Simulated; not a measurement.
# Migration barriers: interstitial Li in tetragonal SrTiO3, charge state +1

System: interstitial Li in tetragonal SrTiO3 (charge state +1). Method: PBE, PAW (plane waves to 420 eV).

Cell of 80 host sites held at the relaxed PBE lattice; one k-point at (0.250, 0.250, 0.250); Fermi-Dirac width 0.01 eV, spin-restricted; finite-size errors left in. Static, classical nuclei. The charge state is imposed; whether it is stable for some Fermi level was not computed. Sites that were not tried may lie lower.

Barriers: single points on a 2×2×2 k-point mesh shifted by half a step at the bands' geometries.

| Route | Start site over the lowest site run (eV) | Hop (Å) | Forward barrier (eV) | Backward barrier (eV) | Neighbours at the start | Neighbours at the saddle | Saddle order | Forward, on the band's own sampling (eV) |
|---|---|---|---|---|---|---|---|---|
| a concerted move, in which Li travels most | 0.00 | 2.76 | 0.53 | 0.45 | 2 O at 1.90, 2 O at 1.91; Sr at 2.38, Sr at 2.40 Å | O at 1.68, O at 2.05, O at 2.07, O at 2.11, O at 2.15; Sr at 2.19 Å | not checked | 0.52 |
| a concerted move, in which Li travels most | 0.00 | 2.82 | 0.69 | 0.69 | 2 O at 1.90, 2 O at 1.91; Sr at 2.38, Sr at 2.40 Å | O at 1.67, O at 2.00, O at 2.08, 2 O at 2.17; Sr at 2.17 Å | not checked | 0.67 |

Paths come from CI-NEB runs. Of the routes that converged and passed our checks, the lowest saddle point lies 0.53 eV above the lowest of the sites run (a concerted move, in which Li travels most); other sites, such as split forms, and other routes may lie lower. 

The whole set of runs took roughly 5 core-hours.
